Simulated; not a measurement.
# GaSe in the beta-GaS type structure (space group P6_3/mmc, No. 194; layered, stacked along the Cartesian z axis)

```
CELL_PARAMETERS angstrom
      3.75358     0.00000     0.00000
     -1.87679     3.25069     0.00000
      0.00000     0.00000    16.11790
ATOMIC_POSITIONS crystal
  Ga 0.33333 0.66667 0.17457
  Ga 0.66667 0.33333 0.67457
  Ga 0.66667 0.33333 0.82543
  Ga 0.33333 0.66667 0.32543
  Se 0.33333 0.66667 0.60270
  Se 0.66667 0.33333 0.10270
  Se 0.66667 0.33333 0.39730
  Se 0.33333 0.66667 0.89730
```

Level of theory: r2SCAN+rVV10, PAW, 500 eV (no spin-orbit coupling). Settings: 10×10×2 k-points, 0.05 eV Fermi–Dirac smearing.

| Quantity | Value |
|---|---|
| Volume per atom | 24.58 Å³ |
| Density | 5.02 g/cm³ |
| Band gap | 1.47 eV, direct at Γ |
| Electron mass (principal values) | 0.14, 0.14, 0.15 mₑ |
| Hole mass (principal values) | 0.12, 1.8, 1.8 mₑ |
| Lowest conduction-band minima above the VBM | Γ 1.47 eV; M (1/2, 0, 0) 1.49 eV; K (1/3, 1/3, 0) 1.70 eV |
| Total energy | -4633.637 eV/atom (σ→0; compares only within this code and set-up) |

Masses are band curvatures over ±0.01 Å⁻¹ around the edge. Stability against distortions was not tested.
